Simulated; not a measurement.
```xyz
24
Lattice="3.8935 0.0000 0.0000 -1.9468 3.3719 0.0000 0.0000 0.0000 40.3372" Properties=species:S:1:pos:R:3 pbc="T T T"
Ga     0.0000     0.0000     0.0112
P      0.0000     0.0000     2.3944
Ga     0.0000     2.2479     3.1855
As     0.0000     2.2479     5.6673
Ga     1.9468     1.1240     6.5682
As     1.9468     1.1240     9.0437
Ga     0.0000     0.0000     9.9453
As     0.0000     0.0000    12.4215
Ga     0.0000     2.2479    13.3235
As     0.0000     2.2479    15.7997
Ga     1.9468     1.1240    16.7017
As     1.9468     1.1240    19.1779
Ga     0.0000     0.0000    20.0799
As     0.0000     0.0000    22.5561
Ga     0.0000     2.2479    23.4581
As     0.0000     2.2479    25.9344
Ga     1.9468     1.1240    26.8363
As     1.9468     1.1240    29.3126
Ga     0.0000     0.0000    30.2145
As     0.0000     0.0000    32.6907
Ga     0.0000     2.2479    33.5926
As     0.0000     2.2479    36.0685
Ga     1.9468     1.1240    36.9700
As     1.9468     1.1240    39.4446
```

Method: PBE (plane waves to 420 eV, PAW). Scalar-relativistic, without spin–orbit coupling; PBE gaps are too small against experiment. Its k-point mesh 9×9×1, Fermi–Dirac width 0.01 eV.

Task: This cell holds two materials in layers. Name them, and give its gap.

Result: A (111) superlattice of 1 double layers of GaP and 11 of GaAs (both in the zinc blende type), in-plane lattice that of GaP; the cell holds Ga12P1As11.
* **strain of bulk GaAs held on this lattice, in plane and along the normal**: -4.16 %, then +1.83 %
* **PBE gap of the superlattice over the mesh and listed points off it**: 0.40 eV
